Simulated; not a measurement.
```
CELL_PARAMETERS angstrom
      4.06308     0.00000     0.00000
     -2.03154     3.51873     0.00000
      0.00000     0.00000    57.86048
ATOMIC_POSITIONS crystal
  Al 0.00000 0.00000 0.99858
  P  0.00000 0.00000 0.03989
  Al 0.33333 0.66667 0.05243
  P  0.33333 0.66667 0.09371
  Al 0.66667 0.33333 0.10623
  P  0.66667 0.33333 0.14751
  Al 0.00000 0.00000 0.16005
  P  0.00000 0.00000 0.20133
  Al 0.33333 0.66667 0.21388
  P  0.33333 0.66667 0.25516
  Al 0.66667 0.33333 0.26772
  P  0.66667 0.33333 0.30900
  Al 0.00000 0.00000 0.32156
  P  0.00000 0.00000 0.36284
  Al 0.33333 0.66667 0.37541
  P  0.33333 0.66667 0.41669
  Al 0.66667 0.33333 0.42915
  P  0.66667 0.33333 0.47034
  Ga 0.00000 0.00000 0.48309
  As 0.00000 0.00000 0.52604
  Ga 0.33333 0.66667 0.54033
  As 0.33333 0.66667 0.58329
  Ga 0.66667 0.33333 0.59762
  As 0.66667 0.33333 0.64059
  Ga 0.00000 0.00000 0.65492
  As 0.00000 0.00000 0.69789
  Ga 0.33333 0.66667 0.71222
  As 0.33333 0.66667 0.75519
  Ga 0.66667 0.33333 0.76951
  As 0.66667 0.33333 0.81248
  Ga 0.00000 0.00000 0.82680
  As 0.00000 0.00000 0.86977
  Ga 0.33333 0.66667 0.88409
  As 0.33333 0.66667 0.92704
  Ga 0.66667 0.33333 0.94140
  As 0.66667 0.33333 0.98441
```

Values marked by level come from PBE (plane waves to 420 eV, PAW); HSE06 (plane waves to 420 eV, PAW). Geometries and values that name no level are of the first. No spin–orbit coupling; PBE gaps are too small against experiment. Its k-point mesh 9×9×1, Fermi–Dirac width 0.01 eV. HSE06 ran on meshes of its own (6×6×2); its edges and gaps are taken over the mesh and over extra points off it, mostly where PBE has its edges.

**Question.** This cell holds two materials in layers. Name them, and give its gap and band alignment.

**Answer.** A (111) superlattice of 9 double layers of AlP and 9 of GaAs (both in the zinc blende type), in-plane lattice that of GaAs; the cell holds Al9P9Ga9As9. Offsets are the edge of GaAs less that of AlP.
| Item | Value |
|---|---|
| strain of bulk AlP held on this lattice, in plane and along the normal | +4.32 %, then -2.06 % |
| PBE gap of the superlattice over the mesh and listed points off it | 0.50 eV |
| valence offset, GaAs less AlP (PBE) | +0.59 eV |
| conduction offset, GaAs less AlP (PBE) | -0.65 eV |
| alignment (PBE) | type I (straddling) |
| valence offset, GaAs less AlP (HSE06 edges on the PBE line-up) | +0.66 eV |
| conduction offset, GaAs less AlP (HSE06 edges on the PBE line-up) | -0.41 eV |
| alignment (HSE06 edges on the PBE line-up) | type I (straddling) |
